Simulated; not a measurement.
Start from SnTe in the rock salt structure (space group Fm-3m, No. 225).

```yaml
crystal:
  lattice:
    - [0.00000, 3.14456, 3.14456]
    - [3.14456, 0.00000, 3.14456]
    - [3.14456, 3.14456, 0.00000]
  atoms:
    - { symbol: Sn, position: [0.00000, 0.00000, 0.00000] }
    - { symbol: Te, position: [0.50000, 0.50000, 0.50000] }
```

Cartesian axes are those of the cell as printed.

Computed with plane-wave PAW DFT at the PBEsol level (unnamed code 420 eV), without spin-orbit coupling.

The change: a pure shear with ε_xy = ε_yx = 0.0029, atoms relaxed at fixed cell.

Problem. What does the calculation give for the stress after the change?

Solution. The stress (xx, yy, zz, yz, xz, xy; compression positive) comes out as (-0.01, -0.01, -0.01, 0.00, 0.00, -0.10) GPa.

Problem. Predict the new energy relative to the base.

Solution. The energy is nearly the same.

The cells carry an imposed strain or load. No phonon test of stability was made.
